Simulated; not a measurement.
LaBr₃ (P6₃/m, No. 176), treated with PBE-D3(BJ) (plane waves, PAW).

Numerical settings: plane-wave cutoff 500 eV, scalar-relativistic PAW data made under PBE.

Computed at the level's own relaxed cell.

Q: Estimate the equilibrium volume per atom, equilibrium lattice constant a and c axis length that the calculation returns.

A: 
* **equilibrium volume per atom**: 30.63 Å³/atom
* **equilibrium lattice constant a**: 7.937 Å
* **c axis length**: 4.492 Å

Spin–orbit coupling is not included.

The program is a first-principles code.
